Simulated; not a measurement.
# Converging the k-point mesh at a smearing width of 0.05 eV: β-Sn (white tin, 2 atoms in the cell, one displaced)

```yaml
crystal:
  lattice:
    - [-2.92374, 2.92374, 1.59477]
    - [2.92374, -2.92374, 1.59477]
    - [2.92374, 2.92374, -1.59477]
  atoms:
    - { symbol: Sn, position: [0.26568, 0.76568, 0.50000] }
    - { symbol: Sn, position: [0.00000, 0.00000, 0.00000] }
```

Method: PBE (plane waves, PAW).

Base settings: basis.ecutwfc = 420 eV; kpoints.mp_grid.grid = 12 12 12; hamiltonian.xc = pbe; hamiltonian.pseudopotentials = {kind: paw} (the program's default PAW files); scf.occupations.method = gaussian; scf.occupations.width = 0.1 eV.

In this ladder: scf.occupations.width = 0.05 eV.

The second cell is the first with its lattice scaled by 0.98.

Only quantities that move along the ladder and can be compared are tabulated.

The count of work is k-points × plane waves × bands × iterations; it is no time. 

The starting cell has typed, rounded lattice constants, without a prior relaxation at this level. Its lattice was rescaled by up to half a per cent. One atom was moved a little off its site on purpose, which lowers the symmetry of β-tin to Imma. The program's pressure includes its estimate of the finite-basis (Pulay) stress.

Steps (kpoints.mp_grid.grid): 4 4 4; 5 5 5; 6 6 6; 7 7 7; 9 9 9; 11 11 11; 13 13 13; 16 16 16; 19 19 19; 23 23 23; 28 28 28.

Problem. What is the coarsest kpoints.mp_grid.grid that holds the energy of the compressed cell less the first within 0.5 meV/atom of the last step, with all finer ones?

Solution. 13 13 13, at 0.11 of the last step's count of work; the step before is off by 0.81 meV/atom.

Problem. What is the coarsest kpoints.mp_grid.grid that holds the free energy within 0.5 meV/atom of the last step, with all finer ones?

Solution. 19 19 19, at 0.33 of the last step's count of work; the step before is off by 0.82 meV/atom.

Problem. What is the coarsest kpoints.mp_grid.grid that holds the forces within 0.02 eV/Å of the last step, with all finer ones?

Solution. 9 9 9, at 0.041 of the last step's count of work; the step before is off by 0.033 eV/Å.

| kpoints.mp_grid.grid | free energy less the last step's (meV/atom) | energy of the compressed cell less the first (meV/atom) | pressure (GPa) | largest difference of a force vector from the last step's (eV/Å) | count of work / last |
|---|---|---|---|---|---|
| 4 4 4 | 44.08 | 39.08 | 1.97 | 0.010 | 0.0069 |
| 5 5 5 | 2.73 | 44.97 | 2.58 | 0.007 | 0.010 |
| 6 6 6 | 7.14 | 40.01 | 2.08 | 0.002 | 0.015 |
| 7 7 7 | -14.10 | 38.48 | 1.99 | 0.033 | 0.021 |
| 9 9 9 | 4.03 | 40.99 | 2.20 | 0.003 | 0.041 |
| 11 11 11 | -0.77 | 41.21 | 2.19 | 0.003 | 0.082 |
| 13 13 13 | -1.68 | 40.28 | 2.11 | 0.004 | 0.11 |
| 16 16 16 | -0.82 | 40.45 | 2.14 | 0.000 | 0.20 |
| 19 19 19 | 0.11 | 40.39 | 2.13 | 0.005 | 0.33 |
| 23 23 23 | -0.24 | 40.58 | 2.15 | 0.001 | 0.56 |
| 28 28 28 | 0.00 | 40.41 | 2.15 | 0.000 | 1.0 |

The energy difference between the two cells stays within 1 meV/atom of the last step's from 9 9 9 on, the total only from 16 16 16 on: much of the error is common to both cells and cancels.

Keys are those of the program.
